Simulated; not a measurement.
# Response to strain in hypothetical rock salt ZnS

The parent structure is ZnS in the rock salt structure (space group Fm-3m, No. 225; a hypothetical phase, not in the database extracts checked; relaxed with 0.1 eV smearing).

```
ZnS
1.0
    0.00000     2.50907     2.50907
    2.50907     0.00000     2.50907
    2.50907     2.50907     0.00000
Zn S
1 1
Cartesian
  0.00000   0.00000   0.00000
  2.50907   2.50907   2.50907
```

Cartesian axes are those of the cell as printed.

Strains are applied to the cell and any free atomic positions relax.

Levels (PAW): PBEsol (420 eV, no SOC); r2SCAN (500 eV, without spin-orbit coupling).

Pressures by level, all at the geometries relaxed with PBEsol:

| case | PBEsol | r2SCAN |
|---|---|---|
| base | 0.0 GPa | – |
| tensor shear ε_yz = +2.93 % | 0.1 GPa | 2.8 GPa |
| strain tensor (xx, yy, zz, yz, xz, xy) = (+0.28, −0.03, +1.09, −0.09, −0.29, −1.18) % | -1.2 GPa | 1.3 GPa |

Single points use the geometry relaxed with PBEsol. Their cutoffs differ, which shifts pressures a little. Stability against distortions was not tested. The base started in Pnma and relaxed to Fm-3m at this level. All final runs are without spin polarisation.
